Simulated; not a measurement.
The cell is built on a prototype and need not be the phase stable at ambient conditions.

By PBEsol, the system below comes out a metal.

Without scattering a metal conducts by its projected Fermi surface.

```
NiSi2
1.0
    3.98029     0.00000     0.00000
   -1.99015     3.44703     0.00000
    0.00000     0.00000     4.62356
Ni Si
1 2
Direct
  0.00000   0.00000   0.00000
  0.33333   0.66667   0.50000
  0.66667   0.33333   0.50000
```

Space group of this cell: P6/mmm. The cell is hypothetical and strongly stretched, far from equilibrium: by PBEsol its mean pressure is -13.0 GPa.

Signs of the converged moments (0: under 0.4 μB), in the order of the atoms: 0 0 0.

The current flows along the normal of the first two printed cell vectors. No spin-orbit coupling; the value is a mean over 0.1 eV about the Fermi level. The run is spin-polarised; it started from a moment on Ni and ended non-magnetic.

Problem. Predict the ballistic conductance per area from PBEsol.

Solution. 0.61 × 10¹⁵ S/m² for both spins.
